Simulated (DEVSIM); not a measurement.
Structure: Au/ZrO2/SiO2/p-Si capacitor, at 450 K.

Layer 1 from the left is ZrO2, thickness (nm) 7.30. Layer 2 from the left is SiO2, thickness (nm) 1.40. Layer 3 from the left is Si, thickness (nm) 2600, Na (cm⁻³) 4.8e16.

Metal gate on the left, work function 5.1 eV. Fixed charge at the semiconductor interface 0 cm⁻² (in units of +e); no interface traps.

This is a model device: material constants are rounded textbook-type values typed into the input, and sizes, dopings and lifetimes were drawn at random. Values at 300 K; Nc and Nv go as T^1.5, mobilities as T to minus their exponent, the gap by Varshni's rule with the affinity fixed.

ZrO2: gap (eV) 5.7, affinity (eV) 2.6, permittivity 25. SiO2: gap (eV) 9, affinity (eV) 0.9, permittivity 3.9. Si: gap (eV) 1.124, affinity (eV) 4.05, permittivity 11.7, Nc (cm⁻³) 2.86e19, Nv (cm⁻³) 3.1e19, Varshni α (eV/K) 0.000473, Varshni β (K) 636.

Model (solved in DEVSIM): 1D Poisson equation in equilibrium, Boltzmann statistics, complete ionisation; no quantum confinement or tunnelling. Metal contacts follow the ideal Schottky-Mott rule: no Fermi-level pinning, no interface dipoles.

Q: What does the simulation give for the flat-band voltage, the threshold voltage (band bending 2φF)?

A: flat-band voltage 0.24 V; threshold voltage (band bending 2φF) 0.85 V.
